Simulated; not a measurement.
System: AlCl3 (C2/m, No. 12). Method: PBE-D4 (PAW).

Run with plane-wave cutoff 500 eV, scalar-relativistic PAW data made under PBE.

Computed at the level's own relaxed cell.

Problem. Predict the equilibrium volume per atom.

Solution. 
- equilibrium volume per atom: 22.49 Å³/atom

Computed values are for the static lattice.

It cost about 24 core-seconds (a rough figure) of CPU time.
